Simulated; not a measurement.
# NaBr (rock salt type) under epitaxial strain on (001)

In-plane vectors held, the normal and the atoms relaxed at PBE; strains carry about 0.1 % of mesh error. Materials are held in the type named, stable or not.

Computed with PBE (plane waves to 420 eV, PAW). Spin–orbit coupling is left out; PBE gaps are too small against experiment.

```csv
in-plane lattice of,strain a1 (%),strain a2 (%),strain along the normal (%),PBE gap (eV),HSE06 gap (eV),HSE06+SOC gap (eV)
CaSe,-1.33,-1.33,+0.66,4.11,–,–
GeTe,-0.50,-0.50,+0.22,4.08,–,–
SrS,+0.32,+0.32,-0.24,4.05,–,–
SnSe,+0.46,+0.46,-0.23,4.04,–,–
PbSe,+3.00,+3.00,-1.49,3.93,–,–
```
